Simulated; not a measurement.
We consider cubic perovskite CsHgCl3, described by PBE+SOC (plane waves, PAW).

Numerical settings: plane-wave cutoff 520 eV, PAW data made under PBE.

Computed at the level's own relaxed cell.

Task: Give the computed equilibrium volume per atom and lattice parameter a.

Result: 
equilibrium volume per atom: 31.29 Å³/atom
lattice parameter a: 5.388 Å

Measured, for comparison: equilibrium volume per atom 31.67 Å³/atom (temperature not stated, not corrected to a static lattice; as tabulated in Moreira and Dias (2007), arXiv:cond-mat/0703451). Computed (rounded) less measured: equilibrium volume per atom -1.2 %. A static lattice is as a rule a little smaller and stiffer than an uncorrected measurement, which narrows the difference in the equilibrium volume per atom and would widen misses of the other sign.

Note: the relaxation could not lower the start's symmetry, so the cell can be a saddle point above a distorted one.

The computed numbers hold no vibrational or temperature effects.

The result took very roughly 20 core-minutes.
